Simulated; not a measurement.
Step 2 of the relaxation of Sn on the C site in diamond, charge 0: positions (Å) and forces (eV/Å). Level of theory: PBE, PAW (plane waves to 420 eV). 2×2×2 shifted k-points, no spin polarisation. The relaxation began from host sites, with small random moves.

```
64
Lattice="7.1431 0.0000 0.0000 0.0000 7.1431 0.0000 0.0000 0.0000 7.1431" Properties=species:S:1:pos:R:3:forces:R:3 pbc="T T T"
Sn    -0.0261    -0.0278    -0.0285    1.3240   -0.3942    0.1585
C      0.0094     1.8433     1.8204    0.2512   -1.3032   -0.5757
C      1.0085     0.9893     0.9582    4.2298    5.2761    7.3266
C      0.8665     2.7083     2.6788    1.0259   -0.3638    0.7625
C      1.7796    -0.0172     1.8126    1.4194    1.5909    0.1431
C      1.7824     1.7939     0.0096    2.1602    1.2613    0.7518
C      2.7104     0.8905     2.7085   -1.0615   -0.3148   -0.6965
C      2.7211     2.6959     0.9161   -1.1128   -0.1955   -1.3908
C     -0.0127     0.0119     3.5436    0.3811   -0.6365    1.2106
C      0.0063     1.8409     5.3105   -0.3740   -0.8825    0.4008
C      0.9287     0.9033     4.4548   -1.3682   -0.4692   -0.1059
C      0.9052     2.6634     6.2768   -0.5919    1.5349   -1.1643
C      1.8348    -0.0205     5.3515   -0.3516    0.3206   -1.5599
C      1.7871     1.7839     3.5778    0.4514    0.4415   -0.4039
C      2.6589     0.9178     6.2553    1.4422   -1.2842    0.2804
C      2.6830     2.6800     4.4661   -0.2995    0.0648   -0.0351
C      0.0181     3.6015    -0.0009   -0.5995   -1.8003    0.6466
C      0.0087     5.3019     1.8267   -1.7950    0.4719   -0.4358
C      0.9204     4.4387     0.9064   -0.6916    0.7867   -0.6772
C      0.8650     6.2345     2.6534    0.5045    0.5330    1.1763
C      1.7893     3.5691     1.7848    0.5165   -0.1092    0.4861
C      1.8427     5.3133    -0.0069   -0.7365    0.1487   -0.7498
C      2.6806     4.4626     2.6837   -0.3622    0.0881    0.2786
C      2.6620     6.2487     0.9219    0.9987   -0.4990   -0.8898
C      0.0032     3.5686     3.5701   -1.0511   -0.0656    0.4322
C     -0.0292     5.3240     5.3331    1.8547   -0.6885   -0.3065
C      0.8564     4.4426     4.4585    0.6822   -0.2397   -0.1821
C      1.0292     6.1353     6.1129    4.4667   -5.7075   -3.9211
C      1.7923     3.5711     5.3649   -0.6412   -0.5120   -0.4191
C      1.7753     5.3583     3.5737   -0.4413   -0.1218   -0.2019
C      2.6735     4.4422     6.2202    1.5455   -0.0678    1.7162
C      2.6604     6.2599     4.4399    1.8313   -0.0456    0.1214
C      3.5843    -0.0174     0.0352   -1.3789    1.5531   -0.1129
C      3.5763     1.7914     1.7895    0.1156    0.0176    0.4868
C      4.4585     0.9141     0.9199    0.5688   -0.9295   -1.1932
C      4.4610     2.6858     2.6813    0.0528   -0.0598    0.1891
C      5.3597     0.0098     1.8148   -2.3062   -0.8803    0.4771
C      5.3582     1.7976    -0.0318   -1.1970    1.0379    0.0987
C      6.2223     0.9107     2.6863    1.5892   -0.3313   -0.0637
C      6.2421     2.6512     0.9027    0.4969    1.8959   -0.5826
C      3.5739    -0.0001     3.5670    0.1458   -0.4533   -0.0976
C      3.5662     1.7855     5.3555    0.3066   -0.0209   -0.3606
C      4.4772     0.8831     4.4317   -1.6311   -0.1183    0.5094
C      4.4756     2.6789     6.2195   -1.1542    0.5376    1.7601
C      5.3250     0.0441     5.3490   -0.1707   -0.9095   -1.2772
C      5.3576     1.7874     3.5690   -0.4913    0.1113    0.0947
C      6.1643     1.0194     6.1110   -5.6810    5.5420   -5.1942
C      6.2342     2.6623     4.4684    1.2679    1.9446   -1.2412
C      3.5744     3.5676    -0.0047    0.5511    0.0706   -0.0575
C      3.5665     5.3532     1.7965   -0.1812   -0.0532   -0.0315
C      4.4670     4.4741     0.9185   -1.3660   -1.3356   -1.2456
C      4.4404     6.2351     2.6621    0.4906    1.2556    1.6963
C      5.3489     3.5659     1.7867    0.2118    0.1265    0.4786
C      5.3231     5.3484     0.0510   -1.1153   -1.0642   -0.7901
C      6.2389     4.4623     2.7207    0.9312   -1.1687   -0.9559
C      6.1025     6.1515     0.9927   -3.5887   -5.9104    6.9310
C      3.5666     3.5729     3.5770    0.1775   -0.0184    0.0187
C      3.5694     5.3528     5.3541   -0.2024    0.4838   -0.0617
C      4.4617     4.4656     4.4722    0.1837    0.1139   -0.1526
C      4.4341     6.2762     6.2802    0.6849   -0.8448   -0.6755
C      5.3565     3.5734     5.3649   -0.1660   -0.2633   -0.2541
C      5.3614     5.3549     3.5740   -0.8204   -0.0687    0.1406
C      6.2293     4.4478     6.2773    0.5771    0.8301   -0.3228
C      6.2485     6.2119     4.4687   -0.5086    2.0931   -0.3874
```

The cell's energy here lies 4.00 eV above the relaxed end, reached after 5 steps.
